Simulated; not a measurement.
Starting structure for N on the 1x1 (111) surface of fcc Al, one in a 2x1 cell, started at the site 'hollow Al-Al-Al over Al at depth 2.3 Å'.

```
CELL_PARAMETERS angstrom
      5.71619     0.00000     0.00000
     -1.42905     2.47518     0.00000
      0.00000     0.00000    26.50000
ATOMIC_POSITIONS crystal
  Al 0.16667 0.66667 0.36842
  Al 0.66667 0.66667 0.36842
  Al 0.33333 0.33333 0.45674
  Al 0.83333 0.33333 0.45674
  Al 0.00000 0.00000 0.54326
  Al 0.50000 0.00000 0.54326
  Al 0.16667 0.66667 0.63158
  Al 0.66667 0.66667 0.63158
  N  0.00000 0.00000 0.67234
```

All values below come from PBE (plane waves to 420 eV, PAW).

Slab: 9 atoms, 7.0 Å thick at the start under the adsorbate (thin: gaps and levels are the slab's own); k 6x12x1, smearing 0.1 eV, dipole-corrected; 4 atoms held, the rest relaxed; start symmetry kept, larger cells not searched; spin-polarised, no spin-orbit, no U, no dispersion correction. Held atoms (counted from 1): 1, 2, 3, 4.

Problem. Which atoms move most when this structure relaxes, how far, and what energy is gained?

Solution. the energy falls by 0.97 eV. The run ends with a moment of 0.0 μB a cell. At the end it is bonded to 3 Al. In PBE it is, or lies within 0.03 eV of, the lowest of the starts that converged. Moves over a fifth of the largest (Å, atoms counted from 1):

| atom | Δx | Δy | Δz |
|---|---|---|---|
| N9 | -0.13 | -0.07 | -0.54 |
| Al7 | 0.07 | 0.04 | 0.38 |
| Al8 | -0.17 | -0.10 | -0.02 |

Path of the relaxation:

```
step  E − E_final (eV)  largest force component (eV/Å)
----  ----------------  ------------------------------
1                0.973                           3.580
2                0.485                           2.548
3                0.164                           1.499
4                0.040                           0.645
6                0.003                           0.076
7                0.001                           0.040
8                0.000                           0.017
9                0.000                           0.014
```
